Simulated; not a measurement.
```
CELL_PARAMETERS angstrom
      3.86219     0.00000     0.00000
     -1.93109     3.34475     0.00000
      0.00000     0.00000    18.98845
ATOMIC_POSITIONS crystal
  Si 0.00000 0.00000 0.99968
  Si 0.00000 0.00000 0.12532
  Si 0.66667 0.33333 0.16710
  Si 0.66667 0.33333 0.29170
  Si 0.33333 0.66667 0.33330
  Si 0.33333 0.66667 0.45790
  Si 0.00000 0.00000 0.49968
  Si 0.00000 0.00000 0.62532
  Si 0.33333 0.66667 0.66710
  Si 0.33333 0.66667 0.79170
  Si 0.66667 0.33333 0.83330
  Si 0.66667 0.33333 0.95790
```

Computed with PBE (plane waves to 420 eV, PAW). Spin–orbit coupling is left out; PBE gaps are too small against experiment. Its k-point mesh 9×9×2, Fermi–Dirac width 0.01 eV.

Which polytype is this, and how does it compare with the cubic form?

Si 6H (hcchcc), stacking ACBABC, hexagonality 33 %, space group P6_3/mmc (a stacking that need not occur in nature); +2.0 meV/atom against 3C, layer spacing over a = 0.8194 (ideal 0.8165).
